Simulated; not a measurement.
Consider BP in the zinc blende structure (space group F-43m, No. 216; a = 4.548 Å).

Level of theory: PBE (PAW, scalar-relativistic without spin-orbit coupling).

One change was made to it. Results:

| quantity | base | after |
|---|---|---|
| band gap | 1.25 eV | 1.21 eV |
| gap character | indirect, Γ → Γ–X (83 % along) | indirect, Γ → Γ–X (83 % along) |
| electron mass (principal values) | 0.23, 0.23, 1.3 mₑ | 0.23, 0.23, 1.3 mₑ |
| smallest direct gap | 3.39 eV | 3.43 eV |
| density | 2.95 g/cm³ | 3.02 g/cm³ |

Task: Which of these changes matches the shifts?
A. P = 30 GPa
B. P = 45 GPa
C. P = −1 GPa
D. P = 4.2 GPa
E. P = 18 GPa

Result: D, P = 4.2 GPa. For comparison, the band gap in the other runs: P = 30 GPa gives 1.03 eV; P = −1 GPa gives 1.26 eV; P = 45 GPa gives 0.93 eV; P = 18 GPa gives 1.11 eV.

Masses are band curvatures over ±0.01 Å⁻¹ around the edge. Relaxations keep the symmetry of their start, so a distortion to a lower symmetry or another phase is not found.
